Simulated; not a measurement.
Base system: BaF₂ (space group P6_3/mmc, No. 194; a = 4.358 Å, c = 5.996 Å; a cell from a computed database, its experimental status unchecked).

One thing is altered: Br takes the place of F on all its sites, then cell and atoms are relaxed.

Levels (PAW): PBEsol (420 eV, no spin-orbit coupling); HSE06 (420 eV, no spin-orbit coupling).

The geometry is relaxed with PBEsol.

| Quantity | Result |
|---|---|
| PBEsol lowest conduction level above the VBM at special points | K 2.83 eV; Γ 2.85 eV; M 3.75 eV |

With HSE06 at the same geometry, the lowest conduction level above the VBM at special points goes from K 2.83 eV; Γ 2.85 eV; M 3.75 eV to K 4.02 eV; Γ 4.05 eV; M 4.99 eV.

Single points use the geometry relaxed with PBEsol. HSE06 gaps are upper bounds (no full band path). The levels and masses belong to the bands next to the band gap. No phonon test of stability was made. As relaxed here, BaBr2 is a hypothetical phase, not in the database extracts checked.
